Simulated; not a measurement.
# A computed series for HgTe: thickness series

Consider HgTe in the zinc blende structure (space group F-43m, No. 216; a = 6.651 Å). Axes: x, y, z lie along the cube axes.

Free-standing slabs (2 atom(s) a layer) normal to [110] with 15 Å of vacuum; in-plane cell held at bulk.

Level of theory: PBE/PAW, scalar-relativistic without spin-orbit coupling.

For the base:

The band gap is zero.

### Question
The aim is a band gap between 0.34 eV and 0.39 eV. Which of these changes reaches it?
A. 5 layers
B. 6 layers
C. 3 layers

### Answer
A, 5 layers. It gives 0.36 eV; 6 layers gives 0.28 eV; 3 layers gives 0.72 eV. Changes not listed may reach it too

With Hg and Te present, leaving out spin-orbit coupling can change the band edges. Whether these cells are dynamically stable was not tested. All final runs are without spin polarisation. A zero or small gap of HgTe can be the functional's error rather than a property of the material.
